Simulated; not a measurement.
H2O on the 1x1 (110) surface of rutile TiO2 (cut with top plane O), one in a 2x1 cell, energies for each (38.9 Å²). Energies are against H2O(g), without zero-point or thermal terms; each row is named by its start.

Host crystal: rutile TiO2, with a band gap (PBE, scalar-relativistic without spin-orbit coupling).

Calculation: PBE (plane waves to 420 eV, PAW).

Slab: 51 atoms, 12.7 Å thick at the start under the adsorbate; k 4x3x1, smearing 0.01 eV, dipole-corrected; 24 atoms held, the rest relaxed; each run with such symmetry as its start has; no spin, no spin-orbit, no U, no dispersion correction.

A negative adsorption energy means that the adsorbate is more stable on the surface than in its reference. Starts that drift may end in the same place. The first two runs were held to a mirror plane and their molecule left the surface, so their energies are those of nearly free water, not of binding at the named sites. Water does bind to surface Ti, as the third run, without symmetry, shows. Heights count from the host atoms within 0.3 Å of the top one.

```tsv
starting site	E_ads (eV)	height (Å)	nearest host atom (Å)	bonded to	change of the vacuum step (eV)	lateral drift (Å)
top O	-0.01	4.17	O 4.33	none within bonding distance	0.11	1.2
over Ti at depth 1.1 Å	-0.01	3.91	O 4.10	none within bonding distance	0.31	0.2
over O at depth 1.2 Å	-0.60	0.82	Ti 2.32	Ti	-1.01	1.6
```
